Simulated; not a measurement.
**Relaxation of cell and atoms of I (P1, 4 atoms in the cell) at several settings**

```
I
1.0
    2.39500    -3.63500     0.00000
    2.39500     3.63500     0.00000
    0.00000     0.00000     9.79000
I
4
Cartesian
  4.02673  -0.02203   8.59374
  3.14859  -0.00003   3.76813
  1.67557  -0.00112   5.96117
  0.72911   0.02317   1.25696
```

Base: the program with PBE. Its settings: basis.ecutwfc = 30.9 Ry; kpoints.mp_grid.grid = 6 6 3; hamiltonian.xc = pbe; hamiltonian.pseudopotentials = {kind: paw} (the program's default PAW files); scf.occupations.method = fermi_dirac; scf.occupations.width = 0.0015 Ry. Starting volume 42.62 Å³ per atom.

Each line gives the change from the base single point and the result:

- hamiltonian.xc: pbe → revpbe; relax: default → cell and atoms [DFT, revPBE, plane waves, default PAW files made with PBE]: pressure 0.03 GPa; final cell a = 6.1570 Å, b = 6.1561 Å, c = 9.4905 Å, α = β = 89.98°, γ = 112.06°; final volume per atom 83.35 Å³; relaxation steps 24.
- hamiltonian.dispersion: default → d3bj; relax: default → cell and atoms [DFT, PBE-D3BJ, plane waves, default PAW files]: pressure 0.00 GPa; largest force (vector length) 0.001 eV/Å; final cell a = b = 4.332 Å, c = 9.405 Å, α = β = 90.00°, γ = 112.38°; final volume per atom 40.80 Å³; relaxation steps 17.

The starting cell has typed, rounded lattice constants, without a prior relaxation at this level. Its atoms were displaced at random from the sites of space group no. 64. In the base run, forces exceed 1 eV/Å. The start holds I₂ molecules, as solid iodine does. Both relaxations end instead in zigzag chains, where each atom has two equally near neighbours, so the final cells aren't those of the molecular crystal. revPBE without a dispersion correction hardly binds the chains to each other: its cell is very soft, and with 0.03 GPa left its final volume is only rough. The program's pressure includes its estimate of the finite-basis (Pulay) stress.

Left out of this page: 1 run of the series stopped by limits of time or memory.

Keys are those of the program.
